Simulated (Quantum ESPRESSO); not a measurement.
Input and output of a self-consistent single point for Fe₃Mo (P6_3/mmc, 8 atoms in the cell) (Quantum ESPRESSO).

Level of theory: LDA (PZ), PSlibrary PAW (LDA) pseudopotentials (plane waves; Quantum ESPRESSO).

The change in words: lattice scaled by 0.97; ecutwfc: 55 Ry → 33 Ry; ecutrho: 330 Ry → 198 Ry. Reference geometry:
```
Fe3Mo
1.0
    5.12898     0.00000     0.00000
   -2.56449     4.44183     0.00000
    0.00000     0.00000     4.10924
Fe Mo
6 2
Cartesian
  0.00000   1.42840   1.02731
  2.56449   3.01342   3.08193
  3.89195   0.71420   3.08193
 -1.32746   3.72763   1.02731
  1.32746   3.72763   1.02731
  1.23703   0.71420   3.08193
  0.00000   2.96122   3.08193
  2.56449   1.48061   1.02731
```
Moments meant for the start (each program seeds them in its own way; μB, in the order of the atoms Fe Fe Fe Fe Fe Fe Mo Mo): 4.0 4.0 4.0 4.0 4.0 4.0 0.0 0.0.

Reference input (self-consistent single point, DFT, LDA (PZ), plane waves, PSlibrary PAW (LDA) pseudopotentials): ecutwfc = 55 Ry; ecutrho = 330 Ry; occupations = smearing; smearing = cold; degauss = 0.0073499 Ry; nspin = 2; potentials = {Fe: Fe.pz-n-kjpaw_psl.1.0.0.UPF, Mo: Mo.pz-spn-kjpaw_psl.1.0.0.UPF}; K_POINTS = automatic 6 6 7 0 0 0; conv_thr = 1e-11 Ry; mixing_beta = 0.4. This run's input differs from it in these lines:

```diff
@@ -10,7 +10,7 @@
    ibrav = 0
-   celldm(1) = 9.6923675254
+   celldm(1) = 9.4015966703
    nat = 8
    ntyp = 2
-   ecutwfc = 55
-   ecutrho = 330
+   ecutwfc = 33
+   ecutrho = 198
    occupations = 'smearing'
@@ -42,3 +42,3 @@
   -0.5000000000     0.8660254038     0.0000000000
-   0.0000000000     0.0000000000     0.8011807394
+   0.0000000000     0.0000000000     0.8011807650
```

The program printed (abridged):

```
     Self-consistent Calculation

     iteration #  1     ecut=    33.00 Ry     beta= 0.40

     total energy              =   -1533.93050539 Ry
     estimated scf accuracy    <       1.00782178 Ry

     total magnetization       =     9.86 Bohr mag/cell
     absolute magnetization    =    11.41 Bohr mag/cell

     iteration #  2     ecut=    33.00 Ry     beta= 0.40

     total energy              =   -1534.05523941 Ry
     estimated scf accuracy    <       2.64438407 Ry

     total magnetization       =     7.85 Bohr mag/cell
     absolute magnetization    =     8.96 Bohr mag/cell

     iteration #  3     ecut=    33.00 Ry     beta= 0.40

   [... lines left out ...]
     absolute magnetization    =     0.00 Bohr mag/cell

     iteration # 33     ecut=    33.00 Ry     beta= 0.40

     Magnetic moment per site  (integrated on atomic sphere of radius R)
     atom   1 (R=0.199)  charge=  6.5442  magn=  0.0000
     atom   2 (R=0.199)  charge=  6.5442  magn=  0.0000
     atom   3 (R=0.199)  charge=  6.5442  magn=  0.0000
     atom   4 (R=0.199)  charge=  6.5442  magn=  0.0000
     atom   5 (R=0.199)  charge=  6.5442  magn=  0.0000
     atom   6 (R=0.199)  charge=  6.5442  magn=  0.0000
     atom   7 (R=0.206)  charge= 11.1363  magn= -0.0000
     atom   8 (R=0.206)  charge= 11.1363  magn= -0.0000
     End of self-consistent calculation

     the Fermi energy is    18.2472 ev

!    total energy              =   -1534.54877426 Ry
     estimated scf accuracy    <          3.0E-12 Ry
     smearing contrib. (-TS)   =      -0.00016817 Ry
     internal energy E=F+TS    =   -1534.54860609 Ry

     total magnetization       =     0.00 Bohr mag/cell
     absolute magnetization    =     0.00 Bohr mag/cell

     convergence has been achieved in  33 iterations

     Forces acting on atoms (cartesian axes, Ry/au):

     atom    1 type  1   force =     0.00000000   -0.00136139    0.00000000
     atom    2 type  1   force =     0.00000000    0.00136139    0.00000000
     atom    3 type  1   force =     0.00117900   -0.00068070    0.00000000
     atom    4 type  1   force =    -0.00117900    0.00068070    0.00000000
   [... lines left out ...]

     Total force =     0.003335     Total SCF correction =     0.000003

          total   stress  (Ry/bohr**3)                   (kbar)     P=       -9.48
  -0.00002889  -0.00000000   0.00000000           -4.25       -0.00        0.00
  -0.00000000  -0.00002889   0.00000000           -0.00       -4.25        0.00
   0.00000000   0.00000000  -0.00013556            0.00        0.00      -19.94

   JOB DONE.
```

The run converged in 33 iterations. Against the reference run the free energy goes up by 84.7 meV/atom, the pressure goes from -19.40 to -0.95 GPa, the largest force goes from 0.066 to 0.035 eV/Å and the size of the net moment goes from 0.29 to 0.00 μB/atom. The two runs differ in cutoff as well as volume, so these differences mix basis-set error with the effect of compression. The reference cell is under tension (negative pressure), so compression alone would at first lower the energy; the rise comes from the lower cutoff.

The starting cell comes from a database of computed structures (which also holds hypothetical and non-ambient phases and stackings), without a prior relaxation at this level. For this run, on top of that: lattice scaled by 0.97. The starting moments vanished: the run ended non-magnetic, which need not be the lowest state.

Cost on one core of a shared machine: roughly 8 min.
